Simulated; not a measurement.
Take LaTiO3 in the cubic perovskite structure (space group Pm-3m, No. 221; a = 3.906 Å) as the base. Axes: x, y, z lie along the cube axes.

Level of theory: PBEsol/PAW, spin-orbit coupling left out.

Base values:

The pressure is 0.0 GPa and the shortest interatomic distance is 1.953 Å.

The change: the cell is compressed by 0.97 % along z with no lateral relaxation, atoms relaxed at fixed cell.

**Question.** Estimate the effect on the pressure, shortest interatomic distance and energy relative to the base.

**Answer.** The pressure (mean of the normal stresses, compression positive) goes from zero to 2.0 GPa; the shortest interatomic distance shrinks by 0.019 Å (1.953 Å → 1.934 Å); the energy goes up by 1.3 meV/atom.

Without a gap, meshes like the base's 12×12×12 leave anisotropic stresses uncertain by several tenths of a GPa, and small strain energies with them. The cells carry an imposed strain or load. Whether these cells are dynamically stable was not tested. No Hubbard U is applied, and correlation can decide whether such a compound is a metal. The final runs are not spin-polarised. An odd electron count without spin: LaTiO3. Many cubic perovskites are stable only at high temperature; tilts and polar distortions were not tested.
